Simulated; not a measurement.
# TiAl, response to strain

The reference is TiAl (space group P4/mmm, No. 123; a = 2.813 Å, c = 4.062 Å; relaxed with 0.1 eV smearing). Axes: x, y, z lie along a, b, c of the conventional cell.

Strains are applied to the cell and any free atomic positions relax; under biaxial strain the out-of-plane vector relaxes too.

Computed with DFT with r2SCAN, PAW potentials and a 500 eV plane-wave cutoff, without spin-orbit coupling, earlier PAW set.

Notes on the quantities. pressure: mean of the normal stresses, compression positive.

| case | pressure | shortest interatomic distance |
|---|---|---|
| base | 0.0 GPa | 2.813 Å |
| biaxial strain −4.26 %, plane normal [001], relaxed out of plane | 6.2 GPa | 2.693 Å |
| biaxial strain −3.22 %, plane normal [001], relaxed out of plane | 4.6 GPa | 2.722 Å |
| biaxial strain −3.08 %, plane normal [001], relaxed out of plane | 4.4 GPa | 2.726 Å |
| biaxial strain −1.83 %, plane normal [001], relaxed out of plane | 2.5 GPa | 2.761 Å |
| biaxial strain −0.52 %, plane normal [001], relaxed out of plane | 0.7 GPa | 2.798 Å |
| biaxial strain +1.05 %, plane normal [001], relaxed out of plane | -1.3 GPa | 2.842 Å |
| isotropic strain +5.20 % | -13.6 GPa | 2.959 Å |
| uniaxial strain ε_zz = −0.54 % | 0.7 GPa | 2.813 Å |
| uniaxial strain ε_zz = +5.83 % | ? | 2.813 Å |

Question: Complete the table.

Answer: 
- uniaxial strain ε_zz = +5.83 %, pressure: -6.1 GPa

Whether these cells are dynamically stable was not tested. The final runs are not spin-polarised.
